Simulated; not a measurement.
## Response to strain in Co2P

Start from Co2P (space group Pnma, No. 62; non-magnetic).

```xyz
12
Lattice="5.4146 0.0000 0.0000 0.0000 3.4699 0.0000 0.0000 0.0000 6.5265" Properties=species:S:1:pos:R:3 pbc="T T T"
Co     2.8827     2.6024     1.1090
Co     2.5319     0.8675     5.4175
Co     5.2391     0.8675     4.3723
Co     0.1754     2.6024     2.1542
Co     4.6270     0.8675     0.4236
Co     0.7876     2.6024     6.1029
Co     3.4949     2.6024     3.6869
Co     1.9197     0.8675     2.8396
P      1.3562     0.8675     0.7906
P      4.0584     2.6024     5.7360
P      1.3511     2.6024     4.0538
P      4.0635     0.8675     2.4727
```

Cartesian axes are those of the cell as printed.

Strains are applied to the cell and any free atomic positions relax; under biaxial strain the out-of-plane vector relaxes too; under stress the whole cell relaxes.

The values are results of PBEsol, spin-orbit coupling left out, not measurements.

Notes on the quantities. pressure: mean of the normal stresses, compression positive; energy relative to the base: free energy F.

| change | pressure | shortest interatomic distance | energy relative to the base |
|---|---|---|---|
| base | 0.0 GPa | 2.125 Å | 0 meV/atom |
| biaxial strain +4.32 %, plane normal [001], relaxed out of plane | -9.0 GPa | 2.110 Å | – |
| uniaxial strain ε_xx = +0.48 % | -1.1 GPa | 2.126 Å | +0.2 meV/atom |
| uniaxial stress, 5 GPa tension along x | – | 2.117 Å | +4.2 meV/atom |
| tensor shear ε_xz = −0.43 % | 0.0 GPa | 2.119 Å | +0.2 meV/atom |

Without a gap, meshes like the base's 7×11×6 leave anisotropic stresses uncertain by several tenths of a GPa, and small strain energies with them. Beyond what the load breaks, stability against distortions was not tested. Seeded moments were not kept for the base. All final runs are without spin polarisation.
